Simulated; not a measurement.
**Relaxed reversal path of wurtzite GaN**

Climbing-image nudged elastic band at fixed cell from the polar structure to its inverse, DFT at the LDA level. P counts from the mean of the two ends. Another polymorph of this substance is known too; which is more stable was not tested here.

| image | s (Å) | E (meV/atom) | P (μC/cm²) |
|---|---|---|---|
| 0 | 0.00 | 0.0 | 136.7 |
| 1 | 0.16 | 58.2 | 104.6 |
| 2 | 0.32 | 167.9 | 71.0 |
| 3 | 0.48 | 260.1 | 35.9 |
| 4 | 0.63 | 295.3 | 0.0 |
| 5 | 0.79 | 260.1 | -35.9 |
| 6 | 0.95 | 167.9 | -71.0 |
| 7 | 1.11 | 58.2 | -104.6 |
| 8 | 1.27 | 0.0 | -136.7 |

The cell is clamped and the switching is periodic in it; domain walls, strain relief and fields are absent. Other reversal paths can lie lower, and the path does not show that the crystal can be switched.

The PAW data sets were generated under PBE and serve the other functionals too.
